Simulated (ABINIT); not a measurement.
Input and output of a self-consistent single point for YP (Fm-3m, 2 atoms in the cell) (ABINIT).

Method of the run: LDA (PW92), norm-conserving pseudopotentials (PseudoDojo nc-sr-04 LDA standard) (plane waves; ABINIT).

The change in words: lattice scaled by 0.98. Reference geometry:
```
CELL_PARAMETERS angstrom
      0.00000     2.84070     2.84070
      2.84070     0.00000     2.84070
      2.84070     2.84070     0.00000
ATOMIC_POSITIONS crystal
  Y  0.00000 0.00000 0.00000
  P  0.50000 0.50000 0.50000
```

Reference input (self-consistent single point, DFT, LDA (PW92), plane waves, norm-conserving pseudopotentials (PseudoDojo nc-sr-04 LDA standard)): pseudos = [Y.upf, P.upf]; ecut = 36 Ha; ixc = 7; occopt = 7; tsmear = 0.272 eV; ngkpt = 13 13 13; nshiftk = 1; shiftk = 0 0 0; potentials = PseudoDojo nc-sr-04 LDA standard; nband = 13; kptopt = 1; nstep = 100. This run's input differs from it in these lines:

```diff
@@ -3,6 +3,6 @@
 pseudos "Y.upf, P.upf"
-acell 7.5917168293 7.5917168293 7.5917168293
+acell 7.4398827600 7.4398827600 7.4398827600
 rprim
-         0.0000000000    0.7071067812    0.7071067812
-         0.7071067812    0.0000000000    0.7071067812
+        -0.0000000000    0.7071067812    0.7071067812
+         0.7071067812   -0.0000000000    0.7071067812
          0.7071067812    0.7071067812   -0.0000000000
```

The program printed (abridged):

```
--- !BeginCycle
solver: {iscf: 7, nstep: 100, nline: 4, wfoptalg: 0, }
tolerances: {tolvrs: 1.00E-11, }
...

     iter   Etot(hartree)      deltaE(h)  residm     vres2
 ETOT  1  -47.898813228249    -4.790E+01 6.508E-02 2.358E+02
 ETOT  2  -47.931546904222    -3.273E-02 1.718E-02 7.076E+01
 ETOT  3  -47.938899416727    -7.353E-03 6.477E-03 2.283E-02
 ETOT  4  -47.938905301599    -5.885E-06 2.442E-03 5.629E-04
 ETOT  5  -47.938905374890    -7.329E-08 2.555E-03 2.383E-05
 ETOT  6  -47.938905376953    -2.063E-09 5.575E-04 1.755E-07
 ETOT  7  -47.938905376971    -1.853E-11 5.635E-04 3.130E-09
 ETOT  8  -47.938905376969     2.636E-12 2.779E-04 3.814E-11
 ETOT  9  -47.938905376966     2.821E-12 2.698E-04 8.079E-13
 At SCF step    9       vres2   =  8.08E-13 < tolvrs=  1.00E-11 =>converged.

 Cartesian components of stress tensor (hartree/bohr^3)
  sigma(1 1)=  1.91838795E-05  sigma(3 2)=  0.00000000E+00
  sigma(2 2)=  1.91838795E-05  sigma(3 1)=  0.00000000E+00
  sigma(3 3)=  1.91838795E-05  sigma(2 1)=  0.00000000E+00

 ----iterations are completed or convergence reached----

 reduced coordinates (array xred) for    2 atoms
       0.000000000000      0.000000000000      0.000000000000
       0.500000000000      0.500000000000      0.500000000000
 cartesian forces (eV/Angstrom) at end:
    1     -0.00000000000000    -0.00000000000000    -0.00000000000000
    2     -0.00000000000000    -0.00000000000000    -0.00000000000000
 frms,max,avg= 0.0000000E+00 0.0000000E+00   0.000E+00  0.000E+00  0.000E+00 e/A
   [... lines left out ...]
 Fermi (or HOMO) energy (hartree) =   0.27662   Average Vxc (hartree)=  -0.39139
   [... lines left out ...]
total_energy        : -4.79389053769658E+01
total_energy_eV     : -1.30448395604083E+03
band_energy         : -4.57454641624091E+00
...

-Cartesian components of stress tensor (GPa)         [Pressure= -5.6441E-01 GPa]
- sigma(1 1)=  5.64409126E-01  sigma(3 2)=  0.00000000E+00
- sigma(2 2)=  5.64409126E-01  sigma(3 1)=  0.00000000E+00
- sigma(3 3)=  5.64409126E-01  sigma(2 1)=  0.00000000E+00

 Calculation completed.
```

The run converged in 9 iterations. Against the reference run the free energy goes down by 27.1 meV/atom and the pressure goes from -5.64 to -0.56 GPa.

The starting cell comes from a database of computed structures (which also holds hypothetical and non-ambient phases and stackings), without a prior relaxation at this level. For this run, on top of that: lattice scaled by 0.98.

Cost on one core of a shared machine: roughly 3 min.
